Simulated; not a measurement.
MgB4 (Pnma, No. 62) was calculated with r²SCAN0 (plane waves, PAW).

Numerical settings: plane-wave cutoff 520 eV, 6×4×4 k mesh (along the axes of the cell as run), Fermi–Dirac smearing 0.01 eV, scalar-relativistic PAW data made under PBE.

Cell (measured lattice):

```
MgB4
1.0
    4.42800     0.00000     0.00000
    0.00000     5.46400     0.00000
    0.00000     0.00000     7.47200
Mg B
4 16
Cartesian
  1.10700   3.01236   6.45297
  1.10700   0.28036   4.75503
  3.32100   2.45164   1.01903
  3.32100   5.18364   2.71697
  1.10700   3.95872   1.16757
  1.10700   1.22672   2.56843
  3.32100   1.50528   6.30443
  3.32100   4.23728   4.90357
  1.10700   0.31697   1.09540
  1.10700   3.04897   2.64060
  3.32100   5.14703   6.37660
  3.32100   2.41503   4.83140
  0.25638   3.44664   4.22489
  1.95762   0.71464   6.98311
  2.47038   2.01736   3.24711
  4.17162   4.74936   0.48889
  4.17162   2.01736   3.24711
  2.47038   4.74936   0.48889
  1.95762   3.44664   4.22489
  0.25638   0.71464   6.98311
```

Problem. What does this level give for the band gap, smallest direct gap on the k points sampled and direct gap at Γ?

Solution. 
- band gap: 1.20 eV (indirect)
- smallest direct gap on the k points sampled: 1.79 eV
- direct gap at Γ: 1.80 eV

Note: cell and atoms aren't relaxed at this level (largest force component 0.30 eV/Å, pressure -4.9 GPa).

Computed values are for the static lattice.

Cost on a shared machine: around 21 core-minutes (rough).
